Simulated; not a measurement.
Substrate model: alpha-Al2O3(0001), fully hydroxylated, (sqrt3 x sqrt3)R30 cell, 3 oxygen layers, lowest OH layer fixed; cell 8.3 x 8.3 Å at 120°; about 4 Å thick over the host's atoms, 18 atoms held. The numbers are results of PBE-D3(BJ) (plane waves to 420 eV, PAW), not measurements. Sampling: 1x1x1 k points. The slab states were run without spin polarisation. A thicker slab, a larger cell or a denser mesh can move such energies by a tenth of an eV or more. All energies are electronic energies at 0 K, without vibrations. Each state was relaxed from one prepared geometry.

One SiF4 a cell is brought to alpha-Al2O3(0001). Relaxed result near the molecule:

| atom | x (Å) | y (Å) | z (Å) |
|---|---|---|---|
| O(3) | -3.914 | 4.160 | 6.153 |
| O(8) | -6.549 | 2.794 | 6.263 |
| H(48) | -6.220 | 4.953 | 7.046 |
| H(51) | -3.568 | 4.339 | 7.036 |
| H(52) | -5.911 | 0.220 | 7.024 |
| H(53) | -8.491 | 4.624 | 7.068 |
| H(55) | -4.451 | 2.169 | 6.196 |
| H(56) | -7.220 | 2.870 | 6.959 |
| Si(a0) | -5.166 | 2.720 | 9.544 |
| F(a1) | -5.658 | 1.309 | 9.049 |
| F(a2) | -6.198 | 3.835 | 9.093 |
| F(a3) | -5.113 | 2.707 | 11.121 |
| F(a4) | -3.735 | 3.077 | 8.995 |

Question: What is the adsorption energy against the free SiF4 and the slab before, and how much of it is dispersion?

Answer: -0.33 eV (negative: bound); the D3 term gives -0.27 eV of it. Its closest contacts to the rest of the cell: F(a1)...H(52) 2.31 Å, F(a2)...H(48) 2.33 Å, F(a4)...H(51) 2.34 Å.
